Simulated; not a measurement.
The complex Si on the C site + C on the Si site in 4H silicon carbide (the C(h) site; Si(k) 1.89 Å away) and its isolated parts (the lone C antisite was run on the Si(h) site, not on the complex's Si(k), so the binding energy also holds the difference between these sites), with the Fermi level 1.10 eV above the valence-band maximum, each in its stable bound charge state.

These are PBE, PAW (plane waves to 420 eV) values and carry that method's errors. Cell and caveats: 96-site cell; 2×2×2 shifted k-points; host gap 2.23 eV; charged states image-corrected; energies good to tenths of an eV; flagged in the runs: a host whose relaxation on this sampling wasn't shown to rest and, for both isolated antisites, a strain field that reaches the edge of the cell.

```tsv
defect	charge	E_f, elements as references (eV)
Si on the C site [the C(h) site]	0	3.95
C on the Si site [the Si(h) site]	0	3.63
```

Is the complex bound, by how much, and in which charge state?

The complex has charge 0 and E_f = 5.38 eV: 3.95 + 3.63 − (5.38) = 2.20 eV, bound.
